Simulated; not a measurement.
A structure of SiC 3C slid on a glide plane off equilibrium:

```
CELL_PARAMETERS angstrom
      3.09704     0.00000     0.00000
     -1.54852     2.68211     0.00000
      0.30970     0.00000    15.17233
ATOMIC_POSITIONS crystal
  Si 0.00000 0.00000 0.00000
  C  0.98750 0.00000 0.12500
  Si 0.31667 0.66667 0.16667
  C  0.30417 0.66667 0.29167
  Si 0.63333 0.33333 0.33333
  C  0.62083 0.33333 0.45833
  Si 0.95000 0.00000 0.50000
  C  0.93750 0.00000 0.62500
  Si 0.26667 0.66667 0.66667
  C  0.25417 0.66667 0.79167
  Si 0.58333 0.33333 0.83333
  C  0.57083 0.33333 0.95833
```

The numbers are results of PBE (plane waves to 420 eV, PAW), not measurements. Scalar-relativistic, without spin–orbit coupling. Its k-point mesh 9×9×2, Fermi–Dirac width 0.01 eV.

Question: What forces act on the atoms (eV/Å, in the order given)?

Answer: 
| atom | Fx | Fy | Fz |
|---|---|---|---|
| Si1 | -5.516 | -2.572 | 1.731 |
| C2 | -0.161 | -0.058 | -0.014 |
| Si3 | 0.053 | -0.004 | -0.026 |
| C4 | -0.027 | -0.003 | -0.003 |
| Si5 | 0.003 | 0.001 | 0.003 |
| C6 | -0.003 | -0.001 | -0.004 |
| Si7 | 0.001 | 0.000 | 0.003 |
| C8 | 0.000 | 0.000 | -0.003 |
| Si9 | -0.001 | 0.001 | 0.006 |
| C10 | -0.023 | 0.004 | -0.003 |
| Si11 | 0.146 | 0.019 | 0.033 |
| C12 | 5.528 | 2.613 | -1.723 |
